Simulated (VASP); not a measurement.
## GaP: transverse stress against strain

GaP (zinc blende, F-43m, 20.180 Å³/atom and stress up to 0.24 GPa in the relaxed cell, cube axes along x, y and z) under a strain ε along a cube axis (axis z), the other axes held. r2SCAN in VASP (plane waves, PAW), 480 eV, 10×10×10 Γ-centred mesh, Gaussian smearing 0.05 eV; ions are relaxed, or left where forces stay under 0.02 eV/Å, within the symmetry of each cell. Stress is positive for a compressed cell.

Here s stands for strain and y for stress xx.

```
strain (%)  stress xx (GPa)
----------  ---------------
-1.50                  1.21
-1.00                  0.88
-0.50                  0.55
0.00                   0.24
0.50                  -0.07
1.00                  -0.36
1.50                  -0.63
3.00                      ?
```

The 7 complete rows are fitted with a straight line, y against s. Means: s 0, y 0.260. About the means, the sum of products is -4.3100 and the sum of squares of s is 7.0000; the slope is their ratio. Least squares gives y = 0.260 - 0.6157·s. Residuals (row less fit): 0.026, 0.004, -0.018, -0.020, -0.022, -0.004, 0.034; standard error 0.025 (degrees of freedom: 5). The slope gives the elastic constant C12 = 61.6 ± 0.9 GPa (± standard error of the fit, which holds the terms cut off).

Q: Predict the withheld y at s = 3.00 from the fit, and compare with the calculation.

A: y = 0.260 - 0.6157 × 3.0 = -1.587 GPa. The calculation gives -1.37 GPa, 0.217 GPa above the prediction (8.4 % of the range of y in the table). The row lies outside the fitted rows, so this is an extrapolation. From the scatter of the fitted rows alone, a prediction at this place has a standard error of 0.039 GPa, so the miss is 5.6 times that.

A polynomial of degree 2 through the 12 other runs of the series gives -1.38 there, so most of the miss is curvature that the fit leaves out. Rows are the converged runs of the series near zero and its far end, less any whose ions stayed unrelaxed beside relaxed ones; series whose fitted rows scatter by over a few per cent of the range, as at a crossing or softening among them, aren't shown in this form. Most that stay on the fit to the last digits aren't either.
